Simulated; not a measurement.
```
CELL_PARAMETERS angstrom
      3.43743     0.00000     0.00000
     -1.71871     2.97690     0.00000
      0.00000     0.00000    40.74000
ATOMIC_POSITIONS crystal
  Se 0.66667 0.33333 0.22768
  Ta 0.33333 0.66667 0.26912
  Se 0.66667 0.33333 0.31014
  Se 0.00000 0.00000 0.38181
  Ta 0.66667 0.33333 0.42302
  Se 0.00000 0.00000 0.46406
  Se 0.33333 0.66667 0.53578
  Ta 0.00000 0.00000 0.57694
  Se 0.33333 0.66667 0.61802
  Se 0.66667 0.33333 0.69000
  Ta 0.33333 0.66667 0.73105
  Se 0.66667 0.33333 0.77238
```

Computed with PBE+D3(BJ) (plane waves to 420 eV, PAW). No spin–orbit coupling; the runs are not spin-polarised. Its k-point mesh 15×15×1, Fermi–Dirac width 0.05 eV. A dipole correction is on.

**Question.** Name the layers and their stacking, and give its main results.

**Answer.** 4 layers of TaSe2, started at parallel, shifted by (1/3,2/3) (TaSe2 trigonal-prismatic (1H); facing atoms over hollows or bridges).
The step of the vacuum level across the stack (top less bottom) is -0.02 eV. The work functions of the lower and upper faces is 5.42 and 5.40 eV.
